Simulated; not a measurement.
The reference is Si (space group Ia-3, No. 206; a = 6.601 Å).

Method: PBEsol, PAW, cutoff 420 eV, without spin-orbit coupling, earlier PAW set.

For the base:

The lattice parameter a comes out as 12.475 bohr.

One thing is altered: hydrostatic tension (pressure −2 GPa).

Problem. Predict the new lattice parameter a.

Solution. The lattice parameter a grows by 0.0966 bohr (12.475 bohr → 12.571 bohr).

Load acts through the strain it causes; cell and atoms are relaxed under it. No phonon test of stability was made. This is not the structure that Si has at room temperature and ambient pressure.
